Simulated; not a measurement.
Cost and result by functional for the adsorption energy of Cl on the 1x1 (100) surface of rock-salt ZrC (cut with top plane C + Zr), one in a 2x2 cell, started at the site 'bridge C-Zr (span 2.4 Å)', in the program (plane waves, PAW). Single points on the PBE structure, on one kind of machine; costs are rough ratios of the slab run's core time (references not counted) to the cheapest single point. r2SCAN's cost holds its higher cutoff (500 against 420 eV). Differences are taken against r2SCAN for comparison alone: no measured value is at hand, so the table doesn't rank accuracy.

Host crystal: rock-salt ZrC, a metal or without a clear band gap (PBE).

Slab: 33 atoms, 7.0 Å thick at the start under the adsorbate (thin: gaps and levels are the slab's own); k 4x4x1, smearing 0.1 eV, dipole-corrected; 16 atoms held, the rest relaxed; symmetry of the start imposed; no spin, no spin-orbit, no U, no dispersion correction. At the end it is bonded to Zr. In PBE it is, or lies within 0.03 eV of, the lowest of the starts that converged. These notes are the PBE run's. Adsorption energies are against ½ Cl2(g). A negative adsorption energy means that the adsorbate is more stable on the surface than in its reference.

```csv
functional,relative cost,adsorption energy (eV),less r2SCAN (eV)
RPBE,1,-1.42,0.33
r2SCAN,2,-1.75,0.00
PBE (the relaxed run's value),–,-1.48,0.27
```

The values span 0.33 eV, while the single points' costs differ by a factor of roughly 2. Differences are of unrounded values.

The program is a code for electronic structure.
